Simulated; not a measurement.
```
CELL_PARAMETERS angstrom
      4.06417     0.00000     0.00000
      0.00000     5.74176     0.00000
      0.00000     0.00000    28.45137
ATOMIC_POSITIONS crystal
  Ga 0.00000 0.00729 0.00248
  As 0.50000 0.25199 0.99952
  Ga 0.50000 0.49238 0.07166
  As 0.00000 0.74286 0.07155
  Ga 0.00000 0.99454 0.14295
  As 0.50000 0.24464 0.14331
  Ga 0.50000 0.49449 0.21464
  As 0.00000 0.74448 0.21443
  Ga 0.00000 0.99454 0.28590
  As 0.50000 0.24451 0.28600
  Ga 0.50000 0.49453 0.35737
  As 0.00000 0.74454 0.35737
  Ga 0.00000 0.99454 0.42884
  As 0.50000 0.24451 0.42874
  Ga 0.50000 0.49449 0.50010
  As 0.00000 0.74448 0.50030
  Ga 0.00000 0.99454 0.57179
  As 0.50000 0.24464 0.57143
  Ga 0.50000 0.49238 0.64307
  As 0.00000 0.74286 0.64319
  Ga 0.00000 0.00729 0.71225
  As 0.50000 0.25199 0.71522
  Zn 0.50000 0.50765 0.78408
  Se 0.00000 0.76458 0.78638
  Zn 0.00000 0.02261 0.85737
  Se 0.50000 0.27041 0.85737
  Zn 0.50000 0.50765 0.93066
  Se 0.00000 0.76458 0.92836
```

The numbers are results of PBE (plane waves to 420 eV, PAW), not measurements. No spin–orbit coupling; PBE gaps are too small against experiment. Its k-point mesh 8×6×1, Fermi–Dirac width 0.01 eV.

Question: This cell holds two materials in layers. Name them, and give its gap.

Answer: A (110) superlattice of 11 layers of GaAs and 3 of ZnSe (both in the zinc blende type), in-plane lattice that of GaAs; the cell holds Ga11As11Zn3Se3; the substrate's cell, relaxed on its own mesh, departs from cubic by 0.1 %.
The PBE gap of the superlattice over the mesh and listed points off it is 0.23 eV.
